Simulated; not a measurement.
## Cu on the 1x1 (100) surface of fcc Cu, one in a 2x2 cell, started at the site 'hollow Cu-Cu-Cu-Cu over Cu at depth 1.8 Å'

Method: PBE (plane waves to 420 eV, PAW).

Set-up: 17 atoms, 5.3 Å thick at the start under the adsorbate (thin: gaps and levels are the slab's own); mesh 6x6x1; 0.1 eV smearing; dipole correction on; 8 atoms held, the rest relaxed; start symmetry kept, larger cells not searched; no spin, no spin-orbit, no U, no dispersion correction. At the end it is bonded to 4 Cu. In PBE it is, or lies within 0.03 eV of, the lowest of the starts that converged.

The adsorption energy against an atom of fcc Cu comes out as 0.59 eV. The work function of the top face comes out as 4.08 eV and the change of the work function comes out as -0.47 eV. The change of the step from the bottom to the top vacuum level, against the clean slab comes out as -0.43 eV and the energy released by relaxation is 0.40 eV. The height of the binding atom over the mean of the host atoms within 0.3 Å of the top one is 158.0 pm and the nearest host atoms of the binding atom comes out as Cu at 2.42 Å, Cu at 2.42 Å, Cu at 2.42 Å. The largest move of a host atom is 0.03 Å and the cost is around 7 core-minutes (rough).

A negative adsorption energy means that the adsorbate is more stable on the surface than in its reference.
